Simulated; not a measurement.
Step 3 of the relaxation of Ni on the Sr site + O vacancy in rock-salt SrO, charge −1: positions (Å) and forces (eV/Å). Calculation: PBE, PAW (plane waves to 420 eV). 2×2×2 shifted k-points, spin-polarised from a moment of 1 μB. The relaxation began from the geometry relaxed at the charge before, with small random moves.

```
63
Lattice="10.3905 0.0000 0.0000 0.0000 10.3905 0.0000 0.0000 0.0000 10.3905" Properties=species:S:1:pos:R:3:forces:R:3 pbc="T T T"
Ni     0.7754    -0.7768     0.3607    0.1166   -0.1381   -0.4846
Sr    -0.0089     2.6783     2.5033   -0.0036   -0.0746   -0.0631
Sr     2.6424    -0.0509     2.5557    0.0308    0.0412    0.1065
Sr     2.4682     2.5633     0.0142   -0.0774   -0.0278    0.0153
O     -0.0474     2.8718    -0.0128    0.0205    0.1769   -0.0134
O      2.5730     0.0298     0.0337   -0.1021   -0.0864    0.0856
O      2.5696     2.5739     2.6023    0.0548    0.0734    0.0179
Sr    -0.0246     0.0178     5.2252    0.0072    0.0090   -0.0794
Sr    -0.0244     2.5654     7.8584   -0.0018   -0.0988    0.0919
Sr     2.4875    -0.0112     7.8640   -0.0659   -0.0058    0.0145
Sr     2.5615     2.5687     5.1965   -0.0259   -0.0281   -0.0483
O     -0.0465     0.0423     7.5459    0.0465   -0.0477    0.0043
O     -0.0155     2.6226     5.1392   -0.0050    0.0195    0.0522
O      2.5727    -0.0123     5.1616    0.0081   -0.0033    0.0658
O      2.5589     2.5849     7.7975    0.0369    0.0184   -0.0136
Sr    -0.0292     5.2703    -0.0325    0.0119   -0.0372    0.0040
Sr     0.0461     7.7467     2.5570   -0.0354   -0.0428    0.0924
Sr     2.6120     5.1730     2.6174   -0.0131    0.0116   -0.0247
Sr     2.7153     7.6669     0.0105   -0.3020    0.3251    0.0421
O      0.0047     5.2151     2.6012   -0.0063   -0.0435   -0.0025
O     -0.0342     7.8112     0.0334    0.0950    0.1137    0.0911
O      2.5995     5.1901     0.0116    0.0273   -0.0459   -0.0201
O      2.6538     7.7313     2.6437    0.1148   -0.1083    0.0884
Sr    -0.0089     5.2087     5.2176   -0.0056   -0.0007   -0.0181
Sr     0.0078     7.9001     7.8658    0.0056    0.0612    0.0101
Sr     2.5790     5.1798     7.7916   -0.0273   -0.0010    0.0190
Sr     2.5867     7.7974     5.2177   -0.0099    0.0230   -0.0615
O     -0.0066     5.2468     7.7702   -0.0067    0.0015    0.0056
O      0.0073     7.8151     5.1613    0.0024   -0.0163    0.0678
O      2.5941     5.1818     5.2033    0.0221   -0.0078    0.0275
O      2.6058     7.7799     7.8097    0.0245   -0.0274   -0.0473
Sr     5.1137     0.0248    -0.0314    0.0454   -0.0052   -0.0023
Sr     5.1790     2.5982     2.5803   -0.0231   -0.0270   -0.0202
Sr     7.7074     0.0055     2.5083    0.0672    0.0106   -0.0925
Sr     7.8455     2.5444    -0.0094    0.0781   -0.1133    0.0307
O      5.1722    -0.0066     2.6026    0.0398   -0.0055   -0.0023
O      5.1447     2.6204     0.0044    0.0080    0.0199   -0.0265
O      7.5076     0.0459    -0.0143   -0.1403   -0.0275   -0.0043
O      7.8015     2.5852     2.5797   -0.0560    0.0630    0.0319
Sr     5.1747     0.0066     5.2180    0.0111   -0.0059   -0.0160
Sr     5.1700     2.5843     7.8111   -0.0015   -0.0127    0.0003
Sr     7.8201     0.0184     7.8587    0.0906    0.0189    0.0955
Sr     7.7986     2.5882     5.1868    0.0245   -0.0220   -0.0282
O      5.1395     0.0022     7.7690   -0.0048    0.0100    0.0086
O      5.1794     2.5975     5.1902    0.0068    0.0277    0.0162
O      7.7647     0.0112     5.1377   -0.0232    0.0035    0.0556
O      7.7825     2.6040     7.7922   -0.0375    0.0420   -0.0401
Sr     5.2226     5.1643    -0.0125    0.0024   -0.0024    0.0342
Sr     5.2149     7.7749     2.6180   -0.0244    0.0128   -0.0273
Sr     7.7890     5.2098     2.5787    0.0275    0.0129   -0.0083
Sr     7.8250     7.9214     0.0136    0.0158    0.0810    0.0219
O      5.2057     5.1807     2.6070    0.0064    0.0030    0.0074
O      5.1952     7.7885     0.0106    0.0418   -0.0362   -0.0095
O      7.7681     5.2407     0.0040   -0.0204   -0.0074   -0.0242
O      7.8117     7.8192     2.6026   -0.0718   -0.0647    0.0200
Sr     5.1986     5.1861     5.2122    0.0028    0.0054   -0.0170
Sr     5.2059     7.8085     7.7922   -0.0021    0.0257    0.0188
Sr     7.8019     5.2178     7.8112    0.0110   -0.0007   -0.0054
Sr     7.8171     7.8229     5.1970    0.0234    0.0312   -0.0430
O      5.1913     5.1951     7.7892   -0.0010    0.0012   -0.0065
O      5.2047     7.7921     5.2056    0.0072   -0.0241    0.0149
O      7.7895     5.2062     5.1899   -0.0281   -0.0013    0.0152
O      7.8009     7.8294     7.8004   -0.0130   -0.0455   -0.0238
```

The cell's energy here lies 0.072 eV above the relaxed end, reached after 6 steps.
